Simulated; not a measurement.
Start from PtS₂ in the CdI2 type structure (space group P-3m1, No. 164; a = 3.560 Å, c = 4.384 Å; layered). The cell is relaxed at the level below, which pulls the layers much closer together than they are in the real crystal, so c is far too short.

Method: plane-wave PAW DFT at the PBEsol-D3(BJ) level (unnamed code 420 eV), without spin-orbit coupling.

One change was made to it. Results:

| quantity | base | after |
|---|---|---|
| c/a ratio | 1.232 | 1.229 |
| shortest interatomic distance | 2.374 Å | 2.373 Å |

What was done to the base?
A. pressure 10 GPa
B. pressure 7.5 GPa
C. pressure 0.3 GPa
D. pressure −2 GPa
E. pressure 3 GPa

C, pressure 0.3 GPa. For comparison, the c/a ratio in the other runs: pressure 10 GPa gives 1.176; pressure −2 GPa gives 1.261; pressure 3 GPa gives 1.207; pressure 7.5 GPa gives 1.185.

Load acts through the strain it causes; cell and atoms are relaxed under it. Stability against distortions was not tested. No other phases were tried under pressure. All final runs are without spin polarisation.
